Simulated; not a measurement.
Base system: CrAs in the NiAs type structure (space group P6_3/mmc, No. 194; a = 3.5751 Å, c = 5.5202 Å; ferromagnetic; relaxed with 0.1 eV smearing). Axes: x lies along a and z along c of the hexagonal cell.

All numbers come from PBEsol, without spin-orbit coupling. Under biaxial strain the cell length along the plane normal is relaxed; under uniaxial strain and shear the other cell strains are held at zero. Atoms are relaxed in each case.

One change was made to it. Results:

```json
[
 {"quantity": "largest internal atomic displacement", "base": "–", "after": "0.058 Å"},
 {"quantity": "pressure", "base": "0.0 GPa", "after": "-0.2 GPa"},
 {"quantity": "shortest interatomic distance", "base": "2.483 Å", "after": "2.468 Å"}
]
```

**Question.** What was done to the base?
A. biaxial strain −0.86 %, plane normal [001]
B. tensor shear ε_xy = −3.88 %
C. uniaxial strain ε_yy = −0.78 %
D. uniaxial strain ε_zz = −5.77 %

**Answer.** B, tensor shear ε_xy = −3.88 %. For comparison, the pressure in the other runs: biaxial strain −0.86 %, plane normal [001] gives 1.1 GPa; uniaxial strain ε_zz = −5.77 % gives 8.7 GPa; uniaxial strain ε_yy = −0.78 % gives 0.9 GPa.

Magnetic state unchecked against other starts. Each relaxation kept the symmetry of its starting cell; stability was not tested. The cell may lie outside the range where this phase exists.
